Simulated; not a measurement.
A (0001) superlattice of 6 layers of ZnS and 6 of CdS (both in the wurtzite type), in-plane lattice that of ZnS strained by -3 %; the cell holds Zn6S12Cd6 (ZnS held in this type, which need not be the stable form). The layers are 19.3 Å (ZnS) and 22.4 Å (CdS) thick, and the averaged potential energy of an electron has a slope of +6.3 MV/cm × e in ZnS.

Calculation: PBE (plane waves to 420 eV, PAW). Spin–orbit coupling is left out. Its k-point mesh 9×9×1, Fermi–Dirac width 0.01 eV.

Problem. What slope does periodicity ask of CdS, and what drop builds up across ZnS?

Solution. The potential must return over a period, so the slope in CdS is −(+6.3) × 19.3 / 22.4 = -5.4 MV/cm × e if the steps at the two interfaces cancel; the supercell shows -5.3. The drop across ZnS is 1.21 eV.
